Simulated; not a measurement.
Band offsets of MgSe less AlAs at a (11-20) junction, both in the wurtzite type (AlAs and MgSe held in this type, which need not be the stable form) on the lattice of AlAs, plain interfaces, from a 7/7 superlattice relaxed at PBE. Every level ran on that geometry; hybrids on coarser meshes.

Values marked by level come from PBE (plane waves to 420 eV, PAW); HSE06 (plane waves to 420 eV, PAW). Geometries and values that name no level are of the first. No spin–orbit coupling; PBE gaps are too small against experiment. Its k-point mesh 4×4×1, Fermi–Dirac width 0.01 eV. HSE06 ran on meshes of its own (3×3×5, 3×3×1); its edges and gaps are taken over the mesh and over extra points off it, mostly where PBE has its edges.

```csv
level,valence offset (eV),conduction offset (eV),alignment
PBE,-1.31,–,–
"HSE06 edges, PBE line-up",___,___,___
HSE06,___,___,–
```

**Question.** Fill in the missing entries.

**Answer.** 
- HSE06 edges, PBE line-up, valence offset (eV): -1.52
- HSE06 edges, PBE line-up, conduction offset (eV): -0.39
- HSE06 edges, PBE line-up, alignment: type II
- HSE06, valence offset (eV): -1.53
- HSE06, conduction offset (eV): -0.40

Against the last row, PBE's valence offset differs by +0.22 eV (PBE less that row).
